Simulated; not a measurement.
**A self-consistent single point of InCuS₂ (P1, 8 atoms in the cell) with the unnamed code**

Level of theory: PBE, PAW files (plane waves; the unnamed code).

The input file:

Unnamed-code input:
```yaml
crystal:
  lattice:
    - [-2.760200, 2.760200, 5.563085]
    - [2.760200, -2.760200, 5.563085]
    - [2.760200, 2.760200, -5.563085]
  atoms:
    - { symbol: In, position: [0.500094, 0.495712, -0.017794] }
    - { symbol: In, position: [0.234432, 0.766423, 0.496654] }
    - { symbol: Cu, position: [0.770534, 0.265057, 0.531356] }
    - { symbol: Cu, position: [-0.003002, -0.023328, -0.013395] }
    - { symbol: S, position: [0.895473, 0.906270, 0.554364] }
    - { symbol: S, position: [0.098977, 0.636815, 0.987747] }
    - { symbol: S, position: [0.372520, 0.357359, 0.468842] }
    - { symbol: S, position: [0.630971, 0.095691, -0.007775] }
basis:
  ecutwfc: 30.9 Ry
kpoints:
  mp_grid: { grid: [4, 4, 5], shift: [0.5, 0.5, 0.5] }
hamiltonian:
  xc: pbe
  pseudopotentials: { paw: { folder: ./paw }, kind: paw }
scf:
  occupations: { method: cold, width: 0.0037 Ry }
output:
  forces: true
  eigenvalues: true
  stress: true
```

Log, with long lists cut:

```
WARN dft: RAYON_NUM_THREADS=1 ignored (pool sized by the plan → 1); use --threads N
Pseudopotentials: kind: paw
Pseudopotential: In, paw, valence charge 13
Pseudopotential: Cu, paw, valence charge 19
Pseudopotential: S, paw, valence charge 6
Crystal: 8 atoms, lattice volume = 169.534 Å³
Basis set: ecut = 420.4159175005146 eV, 3339 PW (Γ), exchange–correlation on 96×96×96 points (8 copies of the dense FFT grid, shifted against one another)
Bands: 53, of which v1, the nominal top of the filled ones, is band 44 counted from 1 (43 counted from 0)
Symmetry: 1 space group operations
Space group: P1 (ITA 1), of the structure as read, at distance tolerance 5.5e-5 Å
k-points: 40 of 80 (time reversal used)
Initial density: superposition of atomic densities (chi_scale 0.1, normalization cell, long waves kept (reshape's long-wave potential 0.01 eV rms))
Initial wavefunctions: pseudopotential atomic-orbital guess
Eigensolver: davidson
Functional: x = pbe(κ = 0.804, μ = 0.2195149727645171), c = pbe(β = 0.06672455060314922)
SCF iter   1: F=—  HF=-28058.293312 eV  |F-HF|=—  |Δ(HF+E_count)|=         —  Δρ=4.50e-2  dr2=2.45e0  ethr=3.10e-3  ⟨swp⟩=7.7  Hψ=8872  notcnv=0  defer=17
all-band conjugate gradients solve this SCF's bands
preconditioner: auto → Resta (q_TF=auto, 2.446 Å⁻¹)
SCF iter   2: F=—  HF=-28057.984697 eV  |F-HF|=—  |Δ(HF+E_count)|=   3.09e-1  S|Δr|=    0.00e0  Δρ=1.83e-2  dr2=5.26e-1  ethr=2.78e-3  ⟨swp⟩=2.0  Hψ=3055  notcnv=0  defer=135
SCF iter   3: F=—  HF=-28057.949812 eV  |F-HF|=—  |Δ(HF+E_count)|=   3.49e-2  S|Δr|=    0.00e0  Δρ=1.94e-2  dr2=3.86e-1  ethr=5.98e-4  ⟨swp⟩=2.0  Hψ=3924  notcnv=0  defer=141
SCF iter   4: F=—  HF=-28057.875243 eV  |F-HF|=—  |Δ(HF+E_count)|=   7.46e-2  S|Δr|=    0.00e0  Δρ=2.49e-3  dr2=1.04e-2  ethr=4.39e-4  ⟨swp⟩=2.0  Hψ=3204  notcnv=0  defer=141
SCF iter   5: F=—  HF=-28057.881882 eV  |F-HF|=—  |Δ(HF+E_count)|=   6.64e-3  S|Δr|=    0.00e0  Δρ=8.65e-4  dr2=2.01e-3  ethr=1.18e-5  ⟨swp⟩=2.0  Hψ=2859  notcnv=0  defer=141
SCF iter   6: F=—  HF=-28057.883228 eV  |F-HF|=—  |Δ(HF+E_count)|=   1.35e-3  S|Δr|=    0.00e0  Δρ=2.71e-4  dr2=1.08e-4  ethr=2.29e-6  ⟨swp⟩=2.0  Hψ=3019  notcnv=0  defer=141
SCF iter   7: F=—  HF=-28057.883271 eV  |F-HF|=—  |Δ(HF+E_count)|=   4.22e-5  S|Δr|=    0.00e0  Δρ=2.47e-4  dr2=6.60e-5  ethr=1.22e-7  ⟨swp⟩=2.0  Hψ=3699  notcnv=0  defer=141
SCF iter   8: F=—  HF=-28057.883237 eV  |F-HF|=—  |Δ(HF+E_count)|=   3.39e-5  S|Δr|=    0.00e0  Δρ=2.28e-4  dr2=5.21e-5  ethr=7.50e-8  ⟨swp⟩=2.0  Hψ=3739  notcnv=0  defer=141
SCF iter   9: F=—  HF=-28057.883234 eV  |F-HF|=—  |Δ(HF+E_count)|=   2.59e-6  S|Δr|=    0.00e0  Δρ=2.84e-5  dr2=1.03e-6  ethr=5.92e-8  ⟨swp⟩=2.1  Hψ=2868  notcnv=0  defer=141
SCF iter  10: F=—  HF=-28057.883235 eV  |F-HF|=—  |Δ(HF+E_count)|=   7.12e-7  S|Δr|=    0.00e0  Δρ=6.35e-6  dr2=7.27e-8  ethr=1.14e-10  ⟨swp⟩=11.9  Hψ=11182  notcnv=0
SCF iter  11: F=-28057.883235 eV  HF=-28057.883235 eV  |F-HF|=4.97e-9  |Δ(HF+E_count)|=   1.34e-7  S|Δr|=    0.00e0  Δρ=1.62e-6  dr2=6.61e-9  ethr=8.26e-11  ⟨swp⟩=5.8  Hψ=7511  notcnv=0
SCF 1 converged in 11 iterations: F = -28057.883235 eV  dr2 = 6.61e-9
SCF converged after 11 iterations
Stability not checked (fill_not_monotonic)
Free energy (F): -28057.883235 eV
Harris-Foulkes:  -28057.883235 eV  (|F-HF|=4.97e-9)
Internal energy: -28057.883235 eV  (E = F + TS)
E sigma→0 (E₀):  -28057.883235 eV
Fermi energy:    8.318411 eV
Step filling:    the computed levels leave a gap of 0.7343 eV = 14.6 smearing widths
--- Per-component energies (eV) ---
  E_band       = -1102.954686
  E_kinetic    = 1384.650616
  E_local      = -15591.089311  (includes V_loc(G=0)·N_el)
  E_nonlocal   = 2587.398916
  E_hartree    = 6647.650513
  E_xc         = -777.145706
  E_vxc        = -684.843167  (∫ρ·V_xc dr)
  E_paw        = -14494.084493  (= ΣΔE_a)
  E_vpaw       = -2094.375945  (= ΣTr[D̂ρ^β])
  E_aug_tail   = 0.002219  (compensation charges beyond the density's cutoff)
  E_ewald      = -7815.265989
  E_smearing   = 0.000000  (= −TS)
  E_closure    = -0.000000  (closes the sum)
  Σ components = -28057.883235   (vs F -28057.883235, Δ=0.00e0)
--- Forces (eV/Å), atoms counted from 1 ---
  atom   1  In     0.44209371     0.48011295    -0.50403776
  atom   2  In    -1.03881019     0.20444983    -0.50350671
  atom   3  Cu    -0.27209488    -0.26321818    -0.16970836
  atom   4  Cu     0.64662762    -0.09980088     0.21476394
  atom   5  S      0.36225407    -1.42112291    -0.52618051
  atom   6  S     -1.09440266     0.03772471     0.34821663
  atom   7  S     -0.47624103    -0.13889483    -0.06713529
  atom   8  S      1.43057500     1.20074476     1.20758358
  max |Σ_I F_I| component: 4.56e-6 eV/Å
--- Stress (GPa, compression-positive) ---
        3.359284       1.166995      -0.626161
        1.166995       3.921624       0.414123
       -0.626161       0.414123       3.773624
  P = ⅓ Tr σ = 3.6848 GPa (36.848 kbar)
  The stress holds the Pulay correction. Without it, at fixed plane waves, as pw.x and ABINIT print it: P = 3.6376 GPa
--- Band table (eV; the first three rows and the last of 40) ---
  k-point 0: bands = ["-103.6660", "-103.4372", "-61.1231", "-61.0517", "-61.0159", "-60.8657", "-60.8287", "-60.8186", "-7.3731", "-7.3197", "-7.2770", "-7.0430", "-6.9280", "-6.9155", "-6.8503", "-6.8369", "-6.7990", "-6.7870", "-5.8434", [...]
  k-point 1: bands = ["-103.6660", "-103.4372", "-61.1231", "-61.0517", "-61.0159", "-60.8657", "-60.8287", "-60.8186", "-7.3837", "-7.3407", "-7.2381", "-7.1035", "-6.9347", "-6.9267", "-6.8401", "-6.8328", "-6.7932", "-6.7914", "-5.3325", [...]
  k-point 2: bands = ["-103.6660", "-103.4372", "-61.1231", "-61.0517", "-61.0159", "-60.8657", "-60.8287", "-60.8186", "-7.3775", "-7.3524", "-7.2217", "-7.1007", "-6.9340", "-6.9298", "-6.8393", "-6.8344", "-6.7953", "-6.7920", "-5.4215", [...]
  k-point 39: bands = ["-103.6660", "-103.4372", "-61.1231", "-61.0517", "-61.0159", "-60.8657", "-60.8287", "-60.8186", "-7.3905", "-7.3082", "-7.2683", "-7.0393", "-6.9438", "-6.9191", "-6.8439", "-6.8389", "-6.7989", "-6.7890", "-5.7653", [...]
```

The run converged in 11 iterations.

The starting cell comes from a database of computed structures (which also holds hypothetical and non-ambient phases and stackings), without a prior relaxation at this level. Its atoms were displaced at random from the sites of space group no. 122. With a pressure of about 4 GPa the cell is away from its equilibrium volume at this level. Forces in this geometry exceed 1 eV/Å. The unnamed code's pressure includes its estimate of the finite-basis (Pulay) stress. The shifted mesh does not hold Γ, so a gap read on it misses any band edge there.
